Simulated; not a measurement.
Response to strain in BeSe

The parent structure is BeSe in the zinc blende structure (space group F-43m, No. 216; a = 5.178 Å).

Strains are applied to the cell and any free atomic positions relax.

All numbers come from plane-wave PAW DFT at the PBE level (unnamed code 420 eV), scalar-relativistic without spin-orbit coupling.

Notes on the quantities. energy relative to the base: free energy F; hole mass: degenerate bands, along [100].

```json
[
 {"case": "base", "band gap": "2.67 eV", "electron mass": "0.90 mₑ along k, 0.27 mₑ across (at X)", "energy relative to the base": "0 meV/atom", "hole mass": "0.24, 0.48, 0.48 mₑ (at Γ)"},
 {"case": "isotropic strain −3.00 %", "band gap": "2.47 eV", "electron mass": "0.85 mₑ along k, 0.26 mₑ across (at X)", "energy relative to the base": "+36 meV/atom", "hole mass": "0.25, 0.43, 0.43 mₑ (at Γ)"},
 {"case": "isotropic strain −2.50 %", "band gap": "2.50 eV", "electron mass": "0.85 mₑ along k, 0.26 mₑ across (at X)", "energy relative to the base": "+25 meV/atom", "hole mass": "0.25, 0.44, 0.44 mₑ (at Γ)"},
 {"case": "isotropic strain −1.50 %", "band gap": "2.58 eV", "electron mass": "0.87 mₑ along k, 0.26 mₑ across (at X)", "energy relative to the base": "+8.6 meV/atom", "hole mass": "0.24, 0.46, 0.46 mₑ (at Γ)"},
 {"case": "isotropic strain −0.50 %", "band gap": "2.64 eV", "electron mass": "0.27 mₑ across (at X)", "energy relative to the base": "+0.9 meV/atom", "hole mass": "0.24, 0.47, 0.47 mₑ (at Γ)"},
 {"case": "isotropic strain +0.50 %", "band gap": "2.70 eV", "electron mass": "0.90 mₑ along k, 0.27 mₑ across (at X)", "energy relative to the base": "+0.9 meV/atom", "hole mass": "0.23, 0.49, 0.49 mₑ (at Γ)"},
 {"case": "isotropic strain +1.00 %", "band gap": "2.73 eV", "electron mass": "0.91 mₑ along k, 0.28 mₑ across (at X)", "energy relative to the base": "+3.5 meV/atom", "hole mass": "0.23, 0.50, 0.50 mₑ (at Γ)"},
 {"case": "isotropic strain +2.00 %", "band gap": "2.79 eV", "electron mass": "0.93 mₑ along k, 0.28 mₑ across (at X)", "energy relative to the base": "+14 meV/atom", "hole mass": "0.23, 0.52, 0.52 mₑ (at Γ)"},
 {"case": "isotropic strain +2.50 %", "band gap": "2.82 eV", "electron mass": "0.94 mₑ along k, 0.28 mₑ across (at X)", "energy relative to the base": "+21 meV/atom", "hole mass": "0.23, 0.53, 0.53 mₑ (at Γ)"},
 {"case": "isotropic strain +3.00 %", "band gap": "2.84 eV", "electron mass": "0.95 mₑ along k, 0.29 mₑ across (at X)", "energy relative to the base": "+30 meV/atom", "hole mass": "0.22, 0.54, 0.54 mₑ (at Γ)"}
]
```

Effective masses come from finite differences of ±0.01 Å⁻¹. Along k means along the line from Γ to the band edge. Stability against distortions was not tested.
